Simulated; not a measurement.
Base system: ZrSi2 (space group Cmcm, No. 63; a = 3.705 Å, b = 14.795 Å, c = 3.679 Å).

Structures relaxed with PBE, no SOC, earlier PAW set.

Base:

Simulated powder pattern, Cu Kα1, λ = 1.54056 Å (kinematic, ideal powder, no thermal factors, no anomalous dispersion; the 10 strongest lines at most, above 2 %, up to 2θ = 90°):

```tsv
2θ (°)	I/Imax (%)	hkl
24.75	18	(110)
27.05	36	(021)
30.15	15	(130)
36.40	17	(060)
38.92	21	(150)
39.01	100	(131)
44.18	16	(061)
49.15	15	(200)
49.51	15	(002)
85.10	10	(331)
```

The change: an isotropic linear strain of +4.15 %; the atoms relax in the strained cell.

Question: How do the reflections move or split?

Answer: 
Simulated powder pattern, Cu Kα1, λ = 1.54056 Å (kinematic, ideal powder, no thermal factors, no anomalous dispersion; the 10 strongest lines at most, above 2 %, up to 2θ = 90°):

```tsv
2θ (°)	d (Å)	I/Imax (%)	hkl
23.75	3.743	17	(110)
25.95	3.431	37	(021)
28.92	3.085	17	(130)
33.44	2.677	11	(111)
34.91	2.568	16	(060)
37.31	2.408	22	(150)
37.39	2.403	100	(131)
42.33	2.133	18	(061)
47.07	1.929	15	(200)
47.41	1.916	15	(002)
```

The indices refer to the base's conventional cell; one index is shown for lines that coincide.

No phonon test of stability was made. All final runs are without spin polarisation.
